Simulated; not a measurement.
Take As in the A7 type structure (space group R-3m, No. 166; a = 3.7835 Å, c = 10.1093 Å (hexagonal axes)) as the base.

Structures relaxed with plane-wave PAW DFT at the PBE-D3(BJ) level (unnamed code 420 eV), no spin-orbit coupling.

Base:

Simulated powder pattern, Cu Kα1, λ = 1.54056 Å (kinematic, ideal powder, no thermal factors, no anomalous dispersion; the 14 strongest lines at most, above 2 %, up to 2θ = 90°):

```tsv
2θ (°)	I/Imax (%)	hkl
26.43	8.1	(003)
32.54	100	(012)
45.28	32	(104)
48.06	35	(110)
53.19	8.8	(015)
54.41	4.4	(006)
55.67	6.0	(113)
59.24	18	(202)
68.16	9.4	(024)
71.31	6.2	(107)
75.50	9.8	(116)
79.64	15	(122)
87.68	9.7	(214)
89.70	6.0	(300)
```

After one change:

Simulated powder pattern, Cu Kα1, λ = 1.54056 Å (kinematic, ideal powder, no thermal factors, no anomalous dispersion; the 18 strongest lines at most, above 2 %, up to 2θ = 90°):

```csv
2θ (°),I/Imax (%)
10.57,36
21.24,40
28.05,17
30.05,87
35.45,100
43.14,63
49.64,54
52.35,22
54.57,18
54.86,7.6
59.13,12
62.47,19
62.74,14
67.83,16
77.11,16
80.75,10
83.70,17
88.57,16
```

Problem. Which of these changes matches the shifts? Here a₁ and a₂ are the in-plane lattice vectors taken at 60° to each other.
A. two layers a cell, second shifted by (a₁+a₂)/3, start P-3m1
B. two layers a cell, second turned by 180° and shifted by [0, 0], start P6_3mc
C. one layer a cell, next layer shifted by 2(a₁+a₂)/3, start R-3m
D. one layer a cell, next layer shifted by (a₁+a₂)/3, start R-3m

Solution. A, two layers a cell, second shifted by (a₁+a₂)/3, start P-3m1. Its volume per atom is 24.38 Å³ against 20.89 Å³, and its space group is P-3m1 (No. 164).

Each relaxation kept the symmetry of its starting cell; stability was not tested.
